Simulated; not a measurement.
Defect: interstitial H in rhombohedral LaAlO3, charge state +1. The step: one H atom jumps by itself; the atom moves 1.28 Å along (-0.05, -0.03, -0.09) of the unit cell; the moving atom starts with neighbours Al at 1.98; O at 0.99, O at 1.69 Å and ends with Al at 1.98; O at 0.99, O at 1.69 Å. A PBE band (plane-wave PAW, the Γ point alone, 120 host sites, 66 SCF runs with any check of the saddle's order, static, no finite-size correction) gives a forward barrier of 0.19 eV. The check of the saddle point's order was inconclusive. The charge state is imposed; whether it is stable for some Fermi level was not computed. Sites that were not tried may lie lower.

Single points at the band's start and saddle point can refine it. Rough cost of one point, in units of the band's mean SCF on the same machine:

| Level | Cost of one point |
|---|---|
| PBE, a 2×2×2 k-point mesh shifted by half a step along c | about 7 |
| r2SCAN at 500 eV, the Γ point alone | about 3 |

Task: Which of these move the barrier by more than 0.1 eV, and how far does each move it?

Result: Not one does. PBE, a 2×2×2 k-point mesh shifted by half a step along c: 0.00 eV; r2SCAN at 500 eV, the Γ point alone: 0.00 eV. Each functional is compared with PBE at the same k-points.

The program is a quantum-chemistry and plane-wave code.
